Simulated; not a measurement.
The parent structure is SnS2 in the 2H-MoS2 type structure (space group P6_3/mmc, No. 194; a hypothetical phase, not in the database extracts checked; layered, stacked along the Cartesian z axis).

```xyz
6
Lattice="3.5888 0.0000 0.0000 -1.7944 3.1080 0.0000 0.0000 0.0000 11.8889" Properties=species:S:1:pos:R:3 pbc="T T T"
Sn     0.0000     2.0720     2.9722
Sn     1.7944     1.0360     8.9167
S      0.0000     2.0720     7.3038
S      1.7944     1.0360     1.3594
S      1.7944     1.0360     4.5851
S      0.0000     2.0720    10.5295
```

Calculations: unnamed code, PBE-D3(BJ), PAW, cutoff 420 eV, scalar-relativistic without spin-orbit coupling.

For the base:

```
Quantity  Value
--------  -----
Band gap   zero
```

Modification: the layers are restacked (one layer a cell, next layer not shifted, start P-6m2; a/√3 is a third of the long diagonal of a hexagonal layer's cell, and shifts in brackets are in units of the in-plane vectors) and relaxed.

Starting cell:

```yaml
crystal:
  lattice:
    - [-1.79440, -3.10799, 0.00000]
    - [-1.79440, 3.10799, 0.00000]
    - [0.00000, 0.00000, -5.94445]
  atoms:
    - { symbol: S, position: [0.66667, 0.33333, 0.00000] }
    - { symbol: Sn, position: [0.33333, 0.66667, 0.72868] }
    - { symbol: S, position: [0.66667, 0.33333, 0.45736] }
```

Question: Estimate the effect on the energy relative to the base, band gap and gap character.

Answer: The energy goes up by 0.04 eV/atom (to 0.01 eV only: unlike meshes or grids); the band gap changes from zero to 0.34 eV; the gap character (in this cell's own zone, which can be folded) amounts to indirect, K → M.

Whether these cells are dynamically stable was not tested. The final runs are not spin-polarised. A zero or small gap of SnS2 can be the functional's error rather than a property of the material. k-point labels follow each cell's own Brillouin zone.
